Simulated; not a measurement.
```xyz
28
Lattice="4.0776 0.0000 0.0000 0.0000 5.7506 0.0000 0.0000 0.0000 29.4874" Properties=species:S:1:pos:R:3 pbc="T T T"
Zn     0.0000    -0.0926    -0.0257
Se     2.0388     1.3135     0.0718
Zn     2.0388     2.7899     2.0583
Se     0.0000     4.2129     2.0127
Zn     0.0000    -0.0983     4.0443
Se     2.0388     1.3311     4.0626
Zn     2.0388     2.7811     6.0752
Se     0.0000     4.2112     6.0752
Zn     0.0000    -0.0983     8.1062
Se     2.0388     1.3311     8.0878
Zn     2.0388     2.7899    10.0921
Se     0.0000     4.2129    10.1378
Zn     0.0000    -0.0926    12.1761
Se     2.0388     1.3135    12.0786
Hg     2.0388     2.8953    14.2200
S      0.0000     4.4685    14.1899
Hg     0.0000     0.0494    16.3965
S      2.0388     1.6020    16.4386
Hg     2.0388     2.9258    18.6348
S      0.0000     4.4826    18.6085
Hg     0.0000     0.0336    20.8189
S      2.0388     1.5960    20.8189
Hg     2.0388     2.9258    23.0030
S      0.0000     4.4826    23.0293
Hg     0.0000     0.0494    25.2413
S      2.0388     1.6020    25.1992
Hg     2.0388     2.8953    27.4178
S      0.0000     4.4685    27.4479
```

Calculation: PBE (plane waves to 420 eV, PAW). Spin–orbit coupling is left out; with elements this heavy it can move edges by tenths of an eV. Its k-point mesh 8×6×1, Fermi–Dirac width 0.01 eV.

### Question
This cell holds two materials in layers. Name them, and give its gap.

### Answer
A (110) superlattice of 7 layers of ZnSe and 7 of HgS (both in the zinc blende type), in-plane lattice that of Ge; the cell holds Zn7Se7Hg7S7 (HgS held in this type, which need not be the stable form); the substrate's cell, relaxed on its own mesh, departs from cubic by 0.3 %.
The strain of bulk ZnSe held on this lattice, in plane and along the normal comes out as +0.59 and +0.31 %, then -0.29 %. The strain of bulk HgS held on this lattice, in plane and along the normal is -3.76 and -4.02 %, then +3.86 % and the PBE gap of the superlattice over the mesh and listed points off it comes out as under 0.05 eV.
